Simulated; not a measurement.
## TaN under a change: uniaxial strain ε_xx = −2.36 %

Start from TaN in the rock salt structure (space group Fm-3m, No. 225; a = 4.417 Å). Axes: x, y, z lie along the cube axes.

Modification: uniaxial strain ε_xx = −2.36 %, all other strain components held at zero, atoms relaxed at fixed cell.

Computed with an electronic-structure code, PBE, PAW, cutoff 420 eV, scalar-relativistic without spin-orbit coupling. Settings: 18×18×18 k-points, 0.05 eV Fermi–Dirac smearing.

The volume per atom decreases by 0.25 Å³, from 10.77 Å³ to 10.52 Å³ and the space group becomes I4/mmm (No. 139) (base: Fm-3m (No. 225)). The shortest interatomic distance drops by 0.0521 Å to 2.156 Å and the energy increases by 15 meV/atom. The band gap stays zero and the stress (xx, yy, zz, yz, xz, xy; compression positive) is (19.3, 3.5, 3.5, 0.0, 0.0, 0.0) GPa (rough).

Final structure:

```
CELL_PARAMETERS angstrom
      0.00000     2.20852     2.20852
      2.15640     0.00000     2.20852
      2.15640     2.20852     0.00000
ATOMIC_POSITIONS crystal
  N  0.00000 0.00000 0.00000
  Ta 0.50000 0.50000 0.50000
```

Cost of the whole job for the changed cell (relaxation, final SCF and bands): about 19 core-seconds (a rough figure).

Without a gap, meshes like the base's 18×18×18 leave anisotropic stresses uncertain by several tenths of a GPa, and small strain energies with them. Stability against distortions was not tested. All final runs are without spin polarisation. This is not the structure that TaN has at room temperature and ambient pressure.
